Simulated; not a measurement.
Consider the formation energy of Zn4Cu (P2₁/m) from the elements. Reaction: Cu (fcc) + 4 Zn (hcp) → Zn4Cu (P2₁/m). A negative value means that the right-hand side lies lower. The value is per atom of the solid.

Zn4Cu (P2₁/m), 20 atoms in the cell; this is a structure built by hand that this text hasn't matched to a measured one; spin state with PBE: run without spin, k-point mesh 11×9×4 on the run's own vectors.
```yaml
crystal:
  lattice:
    - [0.00000, -4.28567, 0.00000]
    - [-5.51847, 0.00000, -0.01304]
    - [1.35140, 0.00000, -11.82510]
  atoms:
    - { symbol: Cu, position: [0.25000, 0.41749, 0.16657] }
    - { symbol: Zn, position: [0.75000, 0.67412, 0.23491] }
    - { symbol: Zn, position: [0.25000, 0.91601, 0.16972] }
    - { symbol: Zn, position: [0.75000, 0.19181, 0.23363] }
    - { symbol: Zn, position: [0.25000, 0.22973, 0.36974] }
    - { symbol: Cu, position: [0.75000, 0.48318, 0.43431] }
    - { symbol: Zn, position: [0.25000, 0.70600, 0.37054] }
    - { symbol: Zn, position: [0.75000, 0.98302, 0.43227] }
    - { symbol: Zn, position: [0.25000, 0.01698, 0.56773] }
    - { symbol: Zn, position: [0.75000, 0.29400, 0.62946] }
    - { symbol: Cu, position: [0.25000, 0.51682, 0.56569] }
    - { symbol: Zn, position: [0.75000, 0.77027, 0.63026] }
    - { symbol: Zn, position: [0.25000, 0.80819, 0.76637] }
    - { symbol: Zn, position: [0.75000, 0.08399, 0.83028] }
    - { symbol: Zn, position: [0.25000, 0.32588, 0.76509] }
    - { symbol: Cu, position: [0.75000, 0.58251, 0.83343] }
    - { symbol: Zn, position: [0.25000, 0.61360, 0.96615] }
    - { symbol: Zn, position: [0.75000, 0.87901, 0.03009] }
    - { symbol: Zn, position: [0.25000, 0.12099, 0.96991] }
    - { symbol: Zn, position: [0.75000, 0.38640, 0.03385] }
```

Cu (fcc, Fm-3m), 1 atom in the cell; spin state with PBE: run without spin, k-point mesh 28×28×28 on the run's own vectors. Conventional cell: a = b = c = 3.6298 Å, α = β = γ = 90.00°.

Zn (hcp, P6₃/mmc), 2 atoms in the cell, k-point mesh 30×30×12 on the run's own vectors. Conventional cell: a = 2.6474 Å, b = 2.6474 Å, c = 5.0189 Å, α = 90.00°, β = 90.00°, γ = 120.00°.

All numbers come from an electronic-structure code, plane waves with PAW, the program's default PAW set, cutoff 420 eV. The structures are at rest with PBE. Neutral cells; Fermi-Dirac smearing of at most 0.10 eV in the solids, energies taken to zero width. Larger cells are relaxed from a start prepared with the learned potential CHGNet, on a coarser mesh till forces fall under 0.03 eV/Å, which some starts already meet. A dispersion term (D3(BJ), or D4 for r2SCAN) was computed beside these levels and is taken off wherever the name lacks it. Nuclei at rest; no vibrational terms. The structures are the rest points that the relaxations reached, not proven lowest.

Q: Predict the value from PBE.

A: -0.05 eV/atom, for Cu (fcc) + 4 Zn (hcp) → Zn4Cu (P2₁/m).
